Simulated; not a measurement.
Start of a relaxation of (Si,Ge)C alloy cell C4GeSi3 (zinc blende start), prepared with a machine-learned potential:

```xyz
16
Lattice="0.0000 4.4254 4.4254 4.4250 0.0012 4.4243 4.4250 4.4243 0.0012" Properties=species:S:1:pos:R:3 pbc="T T T"
Si     0.0007     0.0000     0.0000
Si     2.2130     2.2086    -0.0030
Si     2.2130    -0.0030     2.2086
Si     4.4257     2.2127     2.2127
Ge    -0.0078     2.2127     2.2127
Si     2.2130     4.4284     2.2169
Si     2.2130     2.2169     4.4284
Ge     4.4172     4.4254     4.4254
C      3.2904     3.2915     3.2915
C      5.5921     5.5312     3.3197
C      5.5921     3.3197     5.5312
C      7.7154     5.5042     5.5042
C      3.2904     5.5594     5.5594
C      5.5333     7.7439     5.5324
C      5.5333     5.5324     7.7439
C      7.7154     7.7721     7.7721
```

Calculation: PBE (plane waves to 420 eV, PAW). No spin–orbit coupling. Its k-point mesh 4×4×4, Fermi–Dirac width 0.01 eV.

Held fixed: nothing of the cell; free forces relaxed under 0.03 eV/Å.

**Question.** What does it relax into, and how much energy is released?

**Answer.** The energy falls by 0.021 eV, and the end has space group Amm2, which the start had and the run cannot lower.

```xyz
16
Lattice="0.0000 4.4377 4.4377 4.4350 0.0009 4.4368 4.4350 4.4368 0.0009" Properties=species:S:1:pos:R:3 pbc="T T T"
Si    -0.0045     0.0000     0.0000
Si     2.2179     2.2222     0.0042
Si     2.2179     0.0042     2.2222
Si     4.4305     2.2189     2.2189
Ge     0.0027     2.2189     2.2189
Si     2.2179     4.4335     2.2155
Si     2.2179     2.2155     4.4335
Ge     4.4377     4.4377     4.4377
C      3.2947     3.2974     3.2974
C      5.6073     5.5467     3.3287
C      5.6073     3.3287     5.5467
C      7.7297     5.5163     5.5163
C      3.2947     5.5780     5.5780
C      5.5444     7.7656     5.5476
C      5.5444     5.5476     7.7656
C      7.7297     7.7968     7.7968
```
